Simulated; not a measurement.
Consider MoTe2 in the 2H-MoS2 type structure (space group P6_3/mmc, No. 194; a = 3.4966 Å, c = 13.6958 Å; layered, stacked along the Cartesian z axis).

Method: plane-wave PAW DFT at the PBE-D3(BJ) level (unnamed code 420 eV), no spin-orbit coupling.

Base values:

```
Property                              Result
---------------------  ---------------------
Smallest direct gap                  1.03 eV
Valence-band top at Γ  0.00, -0.18, -1.01 eV
```

It is then changed as follows: a free-standing slab of 3 layers (9 atoms, 3 a layer) is cut normal to the stacking axis, with 15 Å of vacuum and the in-plane cell relaxed.

Task: What does the calculation give for the smallest direct gap, gap character, hole mass, valence-band top at Γ and excess energy per area of both faces after the change?

Result: The smallest direct gap grows by 0.08 eV, from 1.03 eV to 1.11 eV; the gap character comes out as indirect, Γ → K–Γ (40 % along); the hole mass (in plane) amounts to 1.6 mₑ (at Γ); the valence-band top at Γ (three highest levels, from the VBM) changes from 0.00, -0.18, -1.01 eV to 0.00, -0.07, -0.96 eV; the excess energy per area of both faces (slab less bulk energy over the cell's area: twice a surface energy) is 0.63 J/m².

Slab and bulk use different k-meshes, which limits the precision of the excess energy. With Te present, leaving out spin-orbit coupling can change the band edges. Effective masses come from finite differences of ±0.01 Å⁻¹. Stability against distortions was not tested. The D3 term's C6 switches between coordination references near this geometry, which can add small steps to energies. Labels are those of the standard path for the cell's own space group.
